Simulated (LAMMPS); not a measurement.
Impacts with the tilt varied (azimuth 22°, or 0° at normal incidence); first case: 40 independent impacts of a 20 eV C atom on a fresh (001) slab of Si (diamond structure) at 300 K, 0° from the normal (azimuth 0°), each followed for 4.4 ps in a slab 25 Å deep.

All values are model results, not measurements: classical MD, pair style tersoff/zbl, file SiC.tersoff.zbl (LAMMPS).

```tsv
tilt (°)	sputter yield	vacant sites below 4 Å	mean depth of stopped ions	reflected
0	0 atoms/ion	0.07 ± 0.04	2.1 ± 0.4 Å	6 of 40
7	0 atoms/ion	0.07 ± 0.04	2.9 ± 0.5 Å	6 of 40
45	0 atoms/ion	0	1.7 ± 0.4 Å	12 of 40
65	0 atoms/ion	0	1.8 ± 0.6 Å	15 of 40
```

Caution: no electronic stopping, which lengthens ranges.

Caution: depths under zero lie above the old surface, the extra atoms can include the ion, and sites are counted after a short relaxation.

Caution: the (001) face starts bulk-cut, without dimer rows.

Errors shown are sampling errors alone.
